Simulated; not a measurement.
The parent structure is ZnInGaO4 (space group R3m, No. 160; a = 3.315 Å, c = 25.751 Å (hexagonal axes)). It is an ordered model, with Ga and Zn in separate layers; in the real crystal they share these sites at random.

Level of theory: PBEsol, PAW, 420 eV (scalar-relativistic without spin-orbit coupling).

One change was made to it. Results:

```
quantity                 base     after
-------------------  --------  --------
lattice parameter a  331.5 pm  326.4 pm
band gap              1.17 eV   1.35 eV
```

Q: What was done to the base?
A) pressure 2.1 GPa
B) pressure 4.5 GPa
C) pressure 9 GPa
D) pressure 22.5 GPa
E) pressure 30 GPa

A: C, pressure 9 GPa. For comparison, the band gap in the other runs: pressure 2.1 GPa gives 1.22 eV; pressure 30 GPa gives 1.69 eV; pressure 22.5 GPa gives 1.58 eV; pressure 4.5 GPa gives 1.27 eV.

Load acts through the strain it causes; cell and atoms are relaxed under it. Stability against distortions was not tested. No other phases were tried under pressure.
